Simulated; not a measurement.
Consider Mg in the hcp (Mg type) structure (space group P6_3/mmc, No. 194).

```xyz
2
Lattice="3.1731 0.0000 0.0000 -1.5865 2.7480 0.0000 0.0000 0.0000 5.1825" Properties=species:S:1:pos:R:3 pbc="T T T"
Mg     0.0000     1.8320     3.8869
Mg     1.5865     0.9160     1.2956
```

Cartesian axes are those of the cell as printed.

Computed with r2SCAN (PAW; 500 eV plane waves; without spin-orbit coupling).

Base values:

The shortest interatomic distance comes out as 3.173 Å.

The change: a free-standing slab of 4 layers (4 atoms, 1 a layer) is cut normal to the z axis, with 15 Å of vacuum and the in-plane cell held at bulk.

Task: What does the calculation give for the excess energy per area of both faces after the change?

Result: The excess energy per area of both faces (slab less bulk energy over the cell's area: twice a surface energy) amounts to 1.2 J/m² (uncertain by up to 0.07 J/m²).

Task: Estimate the effect on the shortest interatomic distance.

Result: The shortest interatomic distance is still 3.173 Å.

Slab and bulk use different k-meshes, which limits the precision of the excess energy. No phonon test of stability was made.
